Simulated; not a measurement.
# A computed series for CdTe: pressure series

The parent structure is CdTe in the rock salt structure (space group Fm-3m, No. 225; a = 5.999 Å).

Cell and atoms are relaxed at each pressure.

The values are results of PBEsol, no spin-orbit coupling, not measurements.

Notes on the quantities. enthalpy: H = E + PV relative to the base's energy.

| variant | density | enthalpy |
|---|---|---|
| base | 7.38 g/cm³ | – |
| pressure −2 GPa | 7.10 g/cm³ | -0.34 eV/atom |
| pressure −1 GPa | 7.24 g/cm³ | -0.17 eV/atom |
| pressure 0.3 GPa | 7.42 g/cm³ | +0.05 eV/atom |
| pressure 0.7 GPa | 7.47 g/cm³ | +0.12 eV/atom |
| pressure 1.5 GPa | 7.57 g/cm³ | +0.25 eV/atom |
| pressure 3 GPa | 7.74 g/cm³ | +0.49 eV/atom |
| pressure 5 GPa | 7.95 g/cm³ | +0.81 eV/atom |
| pressure 7.5 GPa | 8.19 g/cm³ | +1.19 eV/atom |
| pressure 10 GPa | 8.41 g/cm³ | +1.57 eV/atom |

Load acts through the strain it causes; cell and atoms are relaxed under it. No phonon test of stability was made. No other phases were tried under pressure. The final runs are not spin-polarised. This is not the structure that CdTe has at room temperature and ambient pressure.
